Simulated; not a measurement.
```yaml
crystal:
  lattice:
    - [5.19315, 5.19315, 5.19315]
    - [-5.19315, 5.19315, -5.19315]
    - [-5.19315, 5.19315, 5.19315]
  atoms:
    - { symbol: Sr, position: [0.25049, 0.25049, 0.49902] }
    - { symbol: Sr, position: [0.25049, 0.74951, 0.00000] }
    - { symbol: Sr, position: [0.74951, 0.25049, 0.00000] }
    - { symbol: Sr, position: [0.74951, 0.74951, 0.50098] }
    - { symbol: Sr, position: [0.25049, 0.50000, 0.75049] }
    - { symbol: Sr, position: [0.25049, 0.00098, 0.24951] }
    - { symbol: Sr, position: [0.74951, 0.50000, 0.24951] }
    - { symbol: Sr, position: [0.74951, 0.99902, 0.75049] }
    - { symbol: Sr, position: [0.50000, 0.74951, 0.24951] }
    - { symbol: Sr, position: [0.50000, 0.25049, 0.75049] }
    - { symbol: Sr, position: [0.99902, 0.74951, 0.75049] }
    - { symbol: Sr, position: [0.00098, 0.25049, 0.24951] }
    - { symbol: Pb, position: [0.00000, 0.50000, 0.50000] }
    - { symbol: Pb, position: [0.00000, 0.00000, 0.00000] }
    - { symbol: Sn, position: [0.50000, 0.50000, 0.00000] }
    - { symbol: Pb, position: [0.50000, 0.00000, 0.50000] }
    - { symbol: O, position: [0.50000, 0.50000, 0.50000] }
    - { symbol: O, position: [0.50000, 0.00000, 0.00000] }
    - { symbol: O, position: [0.00000, 0.50000, 0.00000] }
    - { symbol: O, position: [0.00000, 0.00000, 0.50000] }
```

Methods: PBE (plane waves to 420 eV, PAW); HSE06 (plane waves to 420 eV, PAW). Geometries and values that name no level are of the first. Values not marked SOC have no spin–orbit coupling. Its k-point mesh 3×3×3, Fermi–Dirac width 0.01 eV. HSE06 ran on meshes of its own (2×2×2); its edges and gaps are taken over the mesh and over extra points off it, mostly where PBE has its edges.

### Question
Give the composition and order of this alloy cell, and its volume, bond lengths and gap.

### Answer
A 20-atom cell of Sr3(Sn,Pb)O started in the antiperovskite structure, site fractions Sn 0.250, Pb 0.750, short-range order -0.33 in the first shell of the mixed sites (0 is random, a negative value favours unlike neighbours), space group Im-3m at the end, an ordered arrangement that its symmetry holds.
The volume per atom is 28.01 Å³ and the Pb–Sr bonds comes out as 3.675 Å on average, from 3.672 to 3.679 (36). The O–Sr bonds is 2.597 Å on average, from 2.597 to 2.597 (24), the Sn–Sr bonds is 3.665 Å on average, from 3.665 to 3.665 (12) and the PBE gap over the mesh and a search of the zone is closed or nearly so. The HSE06 gap (2×2×2 mesh) comes out as 0.21 eV. Both gaps leave out spin–orbit coupling, which is strong in Pb and can change the gap and the order of the bands at Γ.
